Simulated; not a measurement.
Start of a relaxation of (CdO)1/(ZrN)11 rock salt (001) superlattice on CdO:

```xyz
24
Lattice="3.3711 0.0000 0.0000 0.0000 3.3711 0.0000 0.0000 0.0000 26.9303" Properties=species:S:1:pos:R:3 pbc="T T T"
Cd     0.0000     0.0000     0.0000
O      1.6856     1.6856     0.0000
Zr     1.6856     1.6856     2.3078
N      0.0000     0.0000     2.3078
Zr     0.0000     0.0000     4.5393
N      1.6856     1.6856     4.5393
Zr     1.6856     1.6856     6.7707
N      0.0000     0.0000     6.7707
Zr     0.0000     0.0000     9.0022
N      1.6856     1.6856     9.0022
Zr     1.6856     1.6856    11.2337
N      0.0000     0.0000    11.2337
Zr     0.0000     0.0000    13.4651
N      1.6856     1.6856    13.4651
Zr     1.6856     1.6856    15.6966
N      0.0000     0.0000    15.6966
Zr     0.0000     0.0000    17.9281
N      1.6856     1.6856    17.9281
Zr     1.6856     1.6856    20.1595
N      0.0000     0.0000    20.1595
Zr     0.0000     0.0000    22.3910
N      1.6856     1.6856    22.3910
Zr     1.6856     1.6856    24.6225
N      0.0000     0.0000    24.6225
```

The numbers are results of PBE (plane waves to 420 eV, PAW), not measurements. No spin–orbit coupling. Its k-point mesh 11×11×2, Fermi–Dirac width 0.05 eV.

Held fixed: cell quantities a, b, angles; free forces relaxed under 0.02 eV/Å.

Problem. What does it relax into, and how much energy is released?

Solution. The energy falls by 0.162 eV, and the end has space group P4/mmm, which the start had and the run cannot lower.

```xyz
24
Lattice="3.3711 0.0000 0.0000 0.0000 3.3711 0.0000 0.0000 0.0000 27.2795" Properties=species:S:1:pos:R:3 pbc="T T T"
Cd     0.0000     0.0000     0.0000
O      1.6856     1.6856     0.0000
Zr     1.6856     1.6856     2.3845
N      0.0000     0.0000     2.3178
Zr     0.0000     0.0000     4.6155
N      1.6856     1.6856     4.5651
Zr     1.6856     1.6856     6.8367
N      0.0000     0.0000     6.8713
Zr     0.0000     0.0000     9.1213
N      1.6856     1.6856     9.1029
Zr     1.6856     1.6856    11.3707
N      0.0000     0.0000    11.3824
Zr     0.0000     0.0000    13.6397
N      1.6856     1.6856    13.6397
Zr     1.6856     1.6856    15.9087
N      0.0000     0.0000    15.8971
Zr     0.0000     0.0000    18.1582
N      1.6856     1.6856    18.1766
Zr     1.6856     1.6856    20.4428
N      0.0000     0.0000    20.4082
Zr     0.0000     0.0000    22.6640
N      1.6856     1.6856    22.7143
Zr     1.6856     1.6856    24.8949
N      0.0000     0.0000    24.9617
```
